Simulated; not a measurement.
Take InSb in the zinc blende structure (space group F-43m, No. 216; a = 6.556 Å) as the base. Axes: x, y, z lie along the cube axes.

Computed with Kohn–Sham DFT with the r2SCAN functional, run with PAW and 500 eV plane waves, scalar-relativistic without spin-orbit coupling.

Before the change:

- Valley order = Γ 0.02 eV; L along ⟨111⟩ 0.77 eV; a point along ⟨100⟩, about 0.8 Å⁻¹ from Γ 1.48 eV
- Pressure = 0.0 GPa

One thing is altered: biaxial strain +1.25 %, plane normal [111], relaxed out of plane (Cartesian); in-plane vectors clamped, the third vector and the atoms free.

Q: How does this affect the valley order and pressure?

A: The valley order (the lowest conduction-band minima on the path, energy above the VBM, named in the base's zone) goes from Γ 0.02 eV; L along ⟨111⟩ 0.77 eV; a point along ⟨100⟩, about 0.8 Å⁻¹ from Γ 1.48 eV to Γ 0.05 eV; L along [111] 0.53 eV; L along [1-1-1] 0.74 eV; a point along [001], about 0.8 Å⁻¹ from Γ 1.43 eV; the pressure (mean of the normal stresses, compression positive) goes from zero to -0.7 GPa.

Spin-orbit coupling, missing from the scalar runs, can matter with Sb. Whether these cells are dynamically stable was not tested. All final runs are without spin polarisation. The band gaps (direct at Γ in the base, indirect in the strained cell) are no wider than the smearing (0.05 eV), so their size and small change shouldn't be relied on. In the strained cell the valence-band top lies slightly off Γ, and the levels at Γ point to an inverted order, with the s-like level below the p-like ones. The 0.05 eV there is thus not the base's s-like valley moved up.
